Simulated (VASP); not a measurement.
TiN: energy against strain

TiN (rock salt, Fm-3m, 9.587 Å³/atom and stress up to 0.05 GPa in the relaxed cell, cube axes along x, y and z) under a strain ε along a cube axis (axis z), the other axes held. PBE in VASP (plane waves, PAW), 600 eV, 18×18×18 Γ-centred mesh, Methfessel-Paxton smearing 0.10 eV; ions are relaxed, or left where forces stay under 0.02 eV/Å, within the symmetry of each cell.

Here s stands for strain and y for E less E0.

| strain (%) | E less E0 (meV/atom) |
|---|---|
| -3.00 | ? |
| -1.50 | 4.41 |
| -1.00 | 1.97 |
| -0.50 | 0.52 |
| 0.00 | 0.00 |
| 0.50 | 0.35 |
| 1.00 | 1.52 |
| 1.50 | 3.45 |

### Question
Fit y against s with a parabola, and predict the withheld value at s = -3.00.

### Answer
Least squares gives y = -0.001 - 0.2821·s + 1.7471·s². Residuals (row less fit): 0.057, -0.058, -0.057, 0.001, 0.055, 0.056, -0.057; standard error 0.069 (degrees of freedom: 4). Twice the quadratic coefficient over the volume, 2 × 1.7471 meV × 10⁴ × 0.1602 / 9.587 Å³, is the elastic constant C11 = about 580 GPa. At the withheld row, y = -0.001 - 0.2821 × (-3.0) + 1.7471 × (-3.0)² = 16.569 meV/atom. The calculation gives 18.21 meV/atom, 1.641 meV/atom above the prediction (9.0 % of the range of y in the table). The row lies outside the fitted rows, so this is an extrapolation. From the scatter of the fitted rows alone, a prediction at this place has a standard error of 0.265 meV/atom, so the miss is 6.2 times that.

A polynomial of degree 3 through the 12 other runs of the series gives 18.17 there, so most of the miss is curvature that the fit leaves out. In a metal these values are sensitive to mesh and smearing; energies are taken to zero smearing, stresses follow the free energy. The runs aren't spin-polarised. For TiN: the electron count is odd and the run is not spin-polarised, which forces a metal. Rows are the converged runs of the series near zero and its far end, less any whose ions stayed unrelaxed beside relaxed ones; series whose fitted rows scatter by over a few per cent of the range, as at a crossing or softening among them, aren't shown in this form. Most that stay on the fit to the last digits aren't either.
